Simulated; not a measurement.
Where the default PAW files enter, the runs use the earlier of the program's two default sets.

By LDA and PBEsol, the system below comes out a metal.

Given:

```xyz
6
Lattice="4.7855 0.0000 0.0000 -2.3927 4.2411 0.0000 2.3927 0.0000 4.2411" Properties=species:S:1:pos:R:3 pbc="T T T"
Al     2.3927     0.7752     2.1205
Al     2.3927     3.4659     2.1205
Al     4.7855     2.1205     3.4659
Al     0.0000     2.1205     0.7752
Cu     3.5891     0.0000     0.0000
Cu     1.1964     0.0000     0.0000
```

Space group of this cell: I4/mcm. The cell is taken as given; by PBEsol its mean pressure is 0.8 GPa.

The current runs along the normal of the first two printed vectors, the (110) plane. G/A is the ballistic conductance per area of the perfect crystal, sampled on 22 × 22 k-points across the current (24 × 22 where the lengths across it are scaled by 0.98). Convergence with this mesh isn't shown, so a difference of one unit in the last digit shouldn't be read as a real shift. All runs by the program, plane waves and PAW, without spin-orbit coupling; the base is PBEsol.

```csv
run,mean pressure (GPa),"G/A, both spins (10¹⁵ S/m²)"
base,0.8,0.91
all lengths scaled by 0.98,8.7,0.91
all lengths scaled by 1.02,-5.1,0.91
lda in place of pbesol,-2.4,[?]
"lengths across the current scaled by 0.98, ions clamped",5.9,0.90
"lengths across the current scaled by 1.02, ions clamped",-3.3,0.91
"lengths along the current scaled by 0.97, ions clamped",4.6,0.91
"lengths along the current scaled by 1.03, ions clamped",-2.2,0.90
```

**Question.** Complete the blanks.

**Answer.** 
- lda in place of pbesol, G/A, both spins (10¹⁵ S/m²): 0.92, so no resolved change from the base
